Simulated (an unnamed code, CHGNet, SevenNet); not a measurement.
**CsCl-type ScAg: formation enthalpy by level of theory**

No measured value is used here.

```tsv
level (code)	value (eV/atom)
CHGNet 0.3.0 (CHGNet)	(withheld)
SevenNet-0 (SevenNet)	-0.320
SevenNet-l3i5 (SevenNet)	-0.286
LDA (unnamed code)	-0.324
PBE (unnamed code)	-0.289
PBEsol (unnamed code)	(withheld)
```

Task: Fill in the missing entries.

Result: 
- CHGNet 0.3.0 (CHGNet), value (eV/atom): -0.349
- PBEsol (unnamed code), value (eV/atom): -0.304

CHGNet 0.3.0 was trained on energies with corrections fitted to measured formation enthalpies, but those corrections apply to compounds with anions, such as oxides, and not to intermetallics such as ScAg. Each level is taken at its own relaxed cell. The unnamed code's density-functional and Hartree–Fock values are scalar-relativistic unless marked +SOC, with PAW data made under PBE.

Machine-learned potentials (CHGNet 0.3.0, SevenNet-0, SevenNet-l3i5) are trained on DFT data, which may include these solids.
